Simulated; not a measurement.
Start from MnAlGe (space group P4/nmm, No. 129; ferromagnetic).

```cif
data_Al2Ge2Mn2
_chemical_formula_sum 'Mn2 Al2 Ge2'
_space_group_name_H-M_alt 'P 1'
_space_group_IT_number 1
_cell_length_a 3.84953
_cell_length_b 3.84953
_cell_length_c 5.82148
_cell_angle_alpha 90.000
_cell_angle_beta 90.000
_cell_angle_gamma 90.000
loop_
_space_group_symop_operation_xyz
  'x, y, z'
loop_
_atom_site_label
_atom_site_type_symbol
_atom_site_fract_x
_atom_site_fract_y
_atom_site_fract_z
_atom_site_occupancy
Mn1 Mn 0.50000 0.50000 0.00000 1
Mn2 Mn 0.00000 0.00000 0.00000 1
Al1 Al 0.00000 0.50000 0.70641 1
Al2 Al 0.50000 0.00000 0.29359 1
Ge1 Ge 0.50000 0.00000 0.72636 1
Ge2 Ge 0.00000 0.50000 0.27364 1
```

Level of theory: plane-wave PAW DFT at the PBEsol level (unnamed code 420 eV), spin-orbit coupling left out.

Before the change:

The lattice parameter a is 3.850 Å.

It is then changed as follows: a negative pressure, −1 GPa.

**Question.** Predict the new lattice parameter a.

**Answer.** The lattice parameter a increases by 0.010 Å (3.850 Å → 3.860 Å).

The magnetic state is the one reached from the starting moments; the real material's order can differ, and small cells can't hold many antiferromagnetic ones. Load acts through the strain it causes; cell and atoms are relaxed under it. Whether these cells are dynamically stable was not tested.
